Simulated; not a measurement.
## Unnamed-code run on Ni₃Si (P4mm, 4 atoms in the cell): self-consistent single point

Method: PBE (plane waves, PAW; the unnamed code).

The input file:

Unnamed-code input:
```yaml
crystal:
  lattice:
    - [3.52755000, 0.00000000, 0.00000000]
    - [0.00000000, 3.52755000, 0.00000000]
    - [0.00000000, 0.00000000, 3.52755000]
  atoms:
    - { symbol: Si, position_ang: [0.00000000, 0.00000000, 0.04999949] }
    - { symbol: Ni, position_ang: [0.00000000, 1.76377500, 1.76377500] }
    - { symbol: Ni, position_ang: [1.76377500, 0.00000000, 1.76377500] }
    - { symbol: Ni, position_ang: [1.76377500, 1.76377500, 0.00000000] }
basis:
  ecutwfc: 420.0
kpoints:
  mp_grid: { grid: [9, 9, 9] }
hamiltonian:
  xc: pbe
  pseudopotentials: { kind: paw }
scf:
  occupations: { method: gaussian, width: 0.1 }
output:
  forces: true
  eigenvalues: true
  stress: true
```

Log, with long lists cut:

```
WARN dft: RAYON_NUM_THREADS=1 ignored (pool sized by the plan → 1); use --threads N
Pseudopotentials: kind: paw
Pseudopotential: Si, paw, valence charge 4
Pseudopotential: Ni, paw, valence charge 18
Crystal: 4 atoms, lattice volume = 43.895 Å³
Basis set: ecut = 420 eV, 847 PW (Γ), exchange–correlation on 48×48×48 points (8 copies of the dense FFT grid, shifted against one another)
Bands: 35, of which v1, the nominal top of the filled ones, is band 29 counted from 1 (28 counted from 0)
Symmetry: 8 space group operations
Space group: P4mm (ITA 99), of the structure as read, at distance tolerance 3.5e-5 Å
k-points: 75 of 729 (time reversal used)
Initial density: superposition of atomic densities (neutral atoms: chi_scale 0, normalization atom), corrected by the library's trained network
Initial wavefunctions: pseudopotential atomic-orbital guess
Eigensolver: davidson
Functional: x = pbe(κ = 0.804, μ = 0.2195149727645171), c = pbe(β = 0.06672455060314922)
SCF iter   1: F=—  HF=-18156.791189 eV  |F-HF|=—  |Δ(HF+E_count)|=         —  Δρ=3.44e-3  dr2=5.21e-3  ethr=1.77e-3  ⟨swp⟩=5.1  Hψ=9332  notcnv=0
all-band conjugate gradients solve this SCF's bands
preconditioner: auto → Kerker (q_TF=auto, 2.858 Å⁻¹)
SCF iter   2: F=—  HF=-18156.791234 eV  |F-HF|=—  |Δ(HF+E_count)|=   4.45e-5  Δρ=1.89e-3  dr2=1.84e-3  ethr=8.99e-6  ⟨swp⟩=2.0  Hψ=5064  notcnv=0
SCF iter   3: F=—  HF=-18156.790899 eV  |F-HF|=—  |Δ(HF+E_count)|=   3.35e-4  Δρ=9.18e-4  dr2=3.85e-4  ethr=3.17e-6  ⟨swp⟩=2.4  Hψ=3525  notcnv=0
SCF iter   4: F=—  HF=-18156.790829 eV  |F-HF|=—  |Δ(HF+E_count)|=   7.03e-5  Δρ=2.99e-4  dr2=5.59e-5  ethr=6.63e-7  ⟨swp⟩=1.9  Hψ=3321  notcnv=0
SCF iter   5: F=—  HF=-18156.790720 eV  |F-HF|=—  |Δ(HF+E_count)|=   1.09e-4  Δρ=7.08e-5  dr2=1.69e-6  ethr=9.64e-8  ⟨swp⟩=2.0  Hψ=3290  notcnv=0
SCF iter   6: F=-18156.790720 eV  HF=-18156.790720 eV  |F-HF|=5.53e-8  |Δ(HF+E_count)|=   7.07e-8  Δρ=1.41e-5  dr2=9.04e-8  ethr=1.72e-10  ⟨swp⟩=6.6  Hψ=12777  notcnv=0
SCF 1 converged in 6 iterations: F = -18156.790720 eV  dr2 = 9.04e-8
SCF converged after 6 iterations
Free energy (F): -18156.790720 eV
Harris-Foulkes:  -18156.790720 eV  (|F-HF|=5.53e-8)
Internal energy: -18156.780015 eV  (E = F + TS)
E sigma→0 (E₀):  -18156.785368 eV
Entropy (-TS):   -0.010704 eV (-2.676 meV/atom)
Fermi energy:    17.119060 eV
--- Per-component energies (eV) ---
  E_band       = -864.638917
  E_kinetic    = 894.310763
  E_local      = -11711.960693  (includes V_loc(G=0)·N_el)
  E_nonlocal   = 1932.425722
  E_hartree    = 4991.361613
  E_xc         = -312.408126
  E_vxc        = -378.716631  (∫ρ·V_xc dr)
  E_paw        = -5404.448908  (= ΣΔE_a)
  E_vpaw       = -1583.409893  (= ΣTr[D̂ρ^β])
  E_aug_tail   = 0.001657  (compensation charges beyond the density's cutoff)
  E_ewald      = -8546.062045
  E_smearing   = -0.010704  (= −TS)
  E_closure    = 0.000000  (closes the sum)
  Σ components = -18156.790720   (vs F -18156.790720, Δ=0.00e0)
--- Forces (eV/Å), atoms counted from 1 ---
  atom   1  Si    -0.00000000     0.00000000    -0.22885629
  atom   2  Ni     0.00000000     0.00000000     0.12341594
  atom   3  Ni     0.00000000     0.00000000     0.12341594
  atom   4  Ni     0.00000000     0.00000000    -0.01796403
  max |Σ_I F_I| component: 1.16e-5 eV/Å
--- Stress (GPa, compression-positive) ---
       -3.597147       0.000000      -0.000000
        0.000000      -3.597147       0.000000
       -0.000000       0.000000      -3.545340
  P = ⅓ Tr σ = -3.5799 GPa (-35.799 kbar)
  The stress holds the Pulay correction. Without it, at fixed plane waves, as pw.x and ABINIT print it: P = -3.6302 GPa
--- Band table (eV; the first three rows and the last of 75) ---
  k-point 0: bands = ["-86.0311", "-85.9990", "-85.9972", "-46.4996", "-46.4996", "-46.4996", "-46.4483", "-46.4478", "-46.4478", "-46.2904", "-46.2904", "-46.2889", "5.2699", "12.3022", "13.1254", "13.1379", "13.6449", "13.6449", "13.6473", [...]
  k-point 1: bands = ["-86.0303", "-85.9990", "-85.9980", "-46.4975", "-46.4975", "-46.4968", "-46.4484", "-46.4484", "-46.4484", "-46.2921", "-46.2919", "-46.2919", "5.4122", "12.3152", "12.9215", "13.2385", "13.6303", "13.6303", "13.6882", [...]
  k-point 2: bands = ["-86.0278", "-86.0004", "-85.9990", "-46.4920", "-46.4920", "-46.4894", "-46.4502", "-46.4502", "-46.4489", "-46.3007", "-46.2956", "-46.2956", "5.8283", "11.8053", "12.7968", "13.5198", "13.5769", "13.5769", "13.8020", [...]
  k-point 74: bands = ["-86.0103", "-86.0095", "-86.0071", "-46.5230", "-46.5204", "-46.5201", "-46.4408", "-46.4012", "-46.3987", "-46.3983", "-46.2613", "-46.2600", "8.9958", "12.3757", "12.7746", "12.7897", "13.5278", "13.5484", "13.7336", [...]
```

The run converged in 6 iterations.

The starting cell has typed, rounded lattice constants, without a prior relaxation at this level. Its lattice was rescaled by up to half a per cent. One atom was moved a little off its site on purpose. Spin polarisation is off. With a pressure of about -4 GPa the cell is away from its equilibrium volume at this level. The unnamed code's pressure includes its estimate of the finite-basis (Pulay) stress.
